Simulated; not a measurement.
SiH3 on the 1x1 (10-10) surface of wurtzite ZnO (cut with top plane O + Zn), one in a 2x1 cell, started at the site 'hollow O'

Host crystal: wurtzite ZnO, with a band gap (PBE, scalar-relativistic without spin-orbit coupling).

Calculation: PBE (plane waves to 420 eV, PAW).

Slab: 36 atoms, 9.4 Å thick at the start under the adsorbate (thin: gaps and levels are the slab's own); k 3x4x1, smearing 0.01 eV, dipole-corrected; 16 atoms held, the rest relaxed; no symmetry held; spin-polarised, no spin-orbit, no U, no dispersion correction. The starting moment vanished: the cell has an odd number of electrons, but its highest occupied band is filled at some k-points and empty at others, so the slab is metallic and needs no unpaired spin. On this coarse k-mesh the adsorption energy of such a partly filled band is rough. At the end it is bonded to O. In PBE it is, or lies within 0.03 eV of, the lowest of the starts that converged.

adsorption energy against SiH4(g) − ½ H2(g): -0.48 eV
change of the step from the bottom to the top vacuum level, against the clean slab: -1.54 eV
energy released by relaxation: 2.01 eV
height of the binding atom over the mean of the host atoms within 0.3 Å of the top one: 1.672 Å
magnetic moment of the cell: 0.00 μB
nearest host atoms of the binding atom: O at 1.68 Å, Zn at 3.18 Å, Zn at 3.27 Å
largest move of a host atom: 0.25 Å
note: in the relaxation the adsorbate left its starting site by 1.4 Å

A negative adsorption energy means that the adsorbate is more stable on the surface than in its reference.
